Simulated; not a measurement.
Run on Se (R-3, 6 atoms in the cell): zone-centre phonon calculation.

Method of the run: LDA (PW92), default PAW files made with PBE (plane waves).

```
Se
1.0
    5.68360     3.28143     1.62124
   -5.68360     3.28143     1.62124
    0.00000    -6.56286     1.62124
Se
6
Direct
  0.84914   0.72591   0.09273
  0.15086   0.27409   0.90727
  0.09273   0.84914   0.72591
  0.90727   0.15086   0.27409
  0.72591   0.09273   0.84914
  0.27409   0.90727   0.15086
```

Reference input (self-consistent single point, DFT, LDA (PW92), plane waves, default PAW files made with PBE): basis.ecutwfc = 30.9 Ry; kpoints.mp_grid.grid = 4 4 4; hamiltonian.xc = lda; hamiltonian.pseudopotentials = {kind: paw} (the program's default PAW files); scf.occupations.method = fermi_dirac; scf.occupations.width = 0.0037 Ry. This run's input differs from it in these lines:

Input:
```diff
@@ -13,3 +13,3 @@
 basis:
-  ecutwfc: 30.9 Ry
+  ecutwfc: 18.4 Ry
 kpoints:
@@ -20,7 +20,7 @@
 scf:
-  occupations: { method: fermi_dirac, width: 0.0037 Ry }
-output:
-  forces: true
-  eigenvalues: true
-  stress: true
+  occupations: { method: fixed }
+phonons:
+  method: dfpt
+  dielectric: true
+  rigid_motions: translations
```

Output (repeated stretches shortened):

```
SCF iter   1: F=—  HF=-32296.852630 eV  |F-HF|=—  |Δ(HF+E_count)|=         —  Δρ=4.39e-3  dr2=1.94e-2  ethr=1.77e-3  ⟨swp⟩=4.0  Hψ=6022  notcnv=0  defer=212
all-band conjugate gradients solve this SCF's bands
preconditioner: auto → Resta (q_TF=auto, 2.454 Å⁻¹)
SCF iter   2: F=—  HF=-32296.587285 eV  |F-HF|=—  |Δ(HF+E_count)|=   2.65e-1  Δρ=3.71e-3  dr2=1.72e-2  ethr=2.02e-5  ⟨swp⟩=3.0  Hψ=4286  notcnv=0  defer=287
   [... lines left out ...]
SCF iter   6: F=—  HF=-32296.565911 eV  |F-HF|=—  |Δ(HF+E_count)|=   6.19e-7  Δρ=9.98e-6  dr2=3.72e-7  ethr=4.14e-9  ⟨swp⟩=2.0  Hψ=2395  notcnv=0  defer=144
SCF iter   7: F=—  HF=-32296.565911 eV  |F-HF|=—  |Δ(HF+E_count)|=   1.35e-7  Δρ=1.66e-6  dr2=8.26e-9  ethr=3.87e-10  ⟨swp⟩=2.0  Hψ=2592  notcnv=0  defer=144
SCF iter   8: F=—  HF=-32296.565911 eV  |F-HF|=—  |Δ(HF+E_count)|=   1.53e-9  Δρ=4.48e-7  dr2=8.19e-10  ethr=8.61e-12  ⟨swp⟩=2.0  Hψ=2587  notcnv=0  defer=144
SCF iter   9: F=-32296.565911 eV  HF=-32296.565911 eV  |F-HF|=2.55e-11  |Δ(HF+E_count)|=  3.49e-10  Δρ=9.43e-8  dr2=2.66e-11  ethr=1.00e-12  ⟨swp⟩=12.0  Hψ=10764  notcnv=0
SCF 1 converged in 9 iterations: F = -32296.565911 eV  dr2 = 2.66e-11
DFPT response loops at Γ: preconditioner auto → none (the input reference at scf.mixing.eps_inf says where Resta's filter doesn't serve); β = 0.50 …
── the response to a field inside a basis, on 6×6×6 k-points: an SCF that follows is theirs, and a resumed run solves both again ──
Crystal: 6 atoms, lattice volume = 181.420 Å³
Bands: 49, of which v1, the nominal top of the filled ones, is band 48 counted from 1 (47 counted from 0)
k-points: 38 of 216
Initial density: handed on by an earlier stage of this run
Initial wavefunctions: pseudopotential atomic-orbital guess (no wavefunctions were taken with the density)
Eigensolver: Dense (38 Hₖ)
   [... lines left out ...]
WARN: field response: ε∞ stands inside a basis, on 6×6×6 points …
Free energy (F): -32296.565911 eV
Fermi energy:    4.866065 eV
   [... lines left out ...]
         57.12      2             0.0000
         61.10      1             0.0000
         88.83      2             0.0000
   [... 9 lines left out ...]
  optical modes at Γ + LO–TO along q̂ = [0.0000, 0.0000, 1.0000]:
      ω (cm⁻¹)  modes    IR ((D/Å)²/amu)
         57.12      2             0.0000
         61.10      1             0.0000
         88.83      2             0.0000
   [... 7 lines left out ...]
```

The run's two self-consistent calculations took 16 iterations together.

Summary of the result:
| Item | Result |
|---|---|
| Free energy E − TS (on the zero of these files) | -32296.5659 eV |
| Top of the valence band (on the code's own zero) | 4.87 eV |
| Gap on the k-point mesh | 1.37 eV |
| Zone-centre frequencies without the LO–TO term (cm⁻¹; negative means imaginary) | 0, 0, 0, 57, 57, 61, 89, 89, 91, 91, 115, 140, 186, 222, 222, 231, 236, 236 |
| ε∞ at this k-point mesh, which may be far from converged in small-gap cells (xx, yy, zz) | 11.8, 11.8, 5.39 |
| Born charges at this mesh (e) | The mean of the diagonal is 0.00 on every Se, but the tensors don't vanish: single components reach 1.36 in size, so some modes are infrared-active |

The starting cell comes from a database of computed structures (which also holds hypothetical and non-ambient phases and stackings), without a prior relaxation at this level. Its lattice was rescaled by up to half a per cent. The cutoff lies below the one recommended for these files.

Cost on one core of a shared machine: roughly 6 min.
